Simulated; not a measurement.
Base system: GeS in the GeS type structure (space group Pnma, No. 62; a = 10.6609 Å, b = 3.6812 Å, c = 4.3557 Å; layered, stacked along the Cartesian x axis).

The change: the layers are restacked (two layers a cell, second turned by 180° and not shifted, start Pnnm; a/√3 is a third of the long diagonal of a hexagonal layer's cell, and shifts in brackets are in units of the in-plane vectors) and relaxed.

Levels (PAW): PBE-D3(BJ) (420 eV, without spin-orbit coupling); HSE06 (420 eV, no spin-orbit coupling); PBE+SOC (420 eV, noncollinear with spin-orbit coupling).

One geometry, relaxed with PBE-D3(BJ), under each level:

```
level       band gap
----------  --------
PBE-D3(BJ)   0.62 eV
HSE06              ?
PBE+SOC      0.61 eV
```

Q: Give the withheld HSE06 results.

A: 
- HSE06, band gap: 1.12 eV

Single points use the geometry relaxed with PBE-D3(BJ). HSE06 was sampled on its mesh, a few special points and the semilocal edge points, so its gap is an upper bound. Differences between runs with and without spin-orbit coupling are approximate. No phonon test of stability was made. The D3 term's C6 switches between coordination references near this geometry, which can add small steps to energies.
